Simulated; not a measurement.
```
CELL_PARAMETERS angstrom
      4.05449     0.00000     0.00000
      0.00000     6.49278     0.00000
      0.00000     0.00000    35.47837
ATOMIC_POSITIONS crystal
  Mg 0.00000 0.99995 0.00133
  S  0.00000 0.37934 0.00007
  Mg 0.50000 0.49911 0.03316
  S  0.50000 0.87931 0.03399
  Mg 0.50000 0.99888 0.09986
  S  0.50000 0.37983 0.09926
  Mg 0.00000 0.49860 0.13239
  S  0.00000 0.87948 0.13274
  Mg 0.00000 0.99861 0.19868
  S  0.00000 0.37947 0.19842
  Mg 0.50000 0.49844 0.23146
  S  0.50000 0.87931 0.23161
  Mg 0.50000 0.99840 0.29757
  S  0.50000 0.37926 0.29745
  Mg 0.00000 0.49833 0.33046
  S  0.00000 0.87919 0.33054
  Mg 0.00000 0.99831 0.39651
  S  0.00000 0.37917 0.39644
  Mg 0.50000 0.49831 0.42942
  S  0.50000 0.87917 0.42949
  Mg 0.50000 0.99833 0.49547
  S  0.50000 0.37919 0.49539
  Mg 0.00000 0.49840 0.52836
  S  0.00000 0.87926 0.52847
  Mg 0.00000 0.99844 0.59447
  S  0.00000 0.37931 0.59432
  Mg 0.50000 0.49861 0.62725
  S  0.50000 0.87947 0.62751
  Mg 0.50000 0.99860 0.69354
  S  0.50000 0.37948 0.69319
  Mg 0.00000 0.49888 0.72607
  S  0.00000 0.87983 0.72667
  Mg 0.00000 0.99911 0.79277
  S  0.00000 0.37931 0.79194
  Mg 0.50000 0.49995 0.82460
  S  0.50000 0.87934 0.82586
  Mg 0.50000 0.98070 0.89285
  Se 0.50000 0.37628 0.89361
  Mg 0.00000 0.48070 0.93308
  Se 0.00000 0.87628 0.93232
```

Computed with PBE (plane waves to 420 eV, PAW). Scalar-relativistic, without spin–orbit coupling; PBE gaps are too small against experiment. Its k-point mesh 6×4×1, Fermi–Dirac width 0.01 eV.

Task: This cell holds two materials in layers. Name them, and give its gap.

Result: A (10-10) superlattice of 9 layers of MgS and 1 of MgSe (both in the wurtzite type), in-plane lattice that of MgS; the cell holds Mg20S18Se2 (MgS and MgSe held in this type, which need not be the stable form).
- strain of bulk MgSe held on this lattice, in plane and along the normal = -4.77 and -5.41 %, then +5.39 %
- PBE gap of the superlattice over the mesh and listed points off it = 2.76 eV
